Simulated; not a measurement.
A structure of wurtzite GaN, (11-20) cell, strained to AlN (held in plane at the lattice of AlN) off equilibrium:

```yaml
crystal:
  lattice:
    - [5.42176, 0.00000, 0.00000]
    - [0.00000, 5.01815, 0.00000]
    - [0.00000, 0.00000, 3.29906]
  atoms:
    - { symbol: Ga, position: [0.00000, 0.00000, 0.00000] }
    - { symbol: N, position: [0.00000, 0.37600, 0.00000] }
    - { symbol: Ga, position: [0.66667, 0.50000, 0.00000] }
    - { symbol: N, position: [0.66667, 0.87600, 0.00000] }
    - { symbol: Ga, position: [0.50000, 0.00000, 0.50000] }
    - { symbol: N, position: [0.50000, 0.37600, 0.50000] }
    - { symbol: Ga, position: [0.16667, 0.50000, 0.50000] }
    - { symbol: N, position: [0.16667, 0.87600, 0.50000] }
```

Level of theory: PBE (plane waves to 420 eV, PAW). Spin–orbit coupling is left out. Its k-point mesh 6×6×9, Fermi–Dirac width 0.01 eV.

Q: What forces act on the atoms (eV/Å, in the order given), and what is the pressure?

A: 
| atom | Fx | Fy | Fz |
|---|---|---|---|
| Ga1 | 0.458 | -0.599 | 0.000 |
| N2 | 0.537 | 0.599 | 0.000 |
| Ga3 | -0.458 | -0.599 | 0.000 |
| N4 | -0.537 | 0.599 | 0.000 |
| Ga5 | 0.458 | -0.599 | 0.000 |
| N6 | 0.537 | 0.599 | 0.000 |
| Ga7 | -0.458 | -0.599 | 0.000 |
| N8 | -0.537 | 0.599 | 0.000 |

Pressure: 9.87 GPa.
